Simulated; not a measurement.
Ru (model structure, P-3m1, No. 164) was calculated with PBE (PAW).

Run with plane-wave cutoff 520 eV, 24×24×4 k mesh (along the axes of the cell as run), Fermi–Dirac smearing 0.05 eV, no spin polarisation, scalar-relativistic PAW data made under PBE.

Cell (relaxed at this level):

Ru has the trigonal space group P-3m1 (No. 164), Pearson symbol hP8. Conventional cell: a = 2.7026 Å, b = 2.7026 Å, c = 17.4780 Å, α = 90.00°, β = 90.00°, γ = 120.00°. Ru1 on 2c sees 12 Ru at 2.683–2.712 Å (cuboctahedral). Ru2 on 2d is surrounded by 12 Ru at 2.676–2.712 Å (cuboctahedral). Ru3 on 2d is surrounded by 12 Ru at 2.631–2.703 Å (anticuboctahedral). Ru4 on 2d is coordinated by 12 Ru at 2.683–2.703 Å (cuboctahedral). (Neighbours: up to the widest gap in distance over summed covalent radii, below 1.35, at either atom.)

**Question.** Estimate the bulk modulus B0 that the calculation returns.

**Answer.** 
bulk modulus B0: 308 GPa

Note: the run has no spin polarisation, so it can have missed a magnetic state; the bulk modulus is −V dP/dV from two relaxed cells at ±2 % in volume; the cell keeps the symmetry of its start, so it can be a saddle point.

A model structure was made by putting elements into a prototype or built by hand; it is no filed structure, need not be a known phase, and can be a saddle point held by its symmetry.
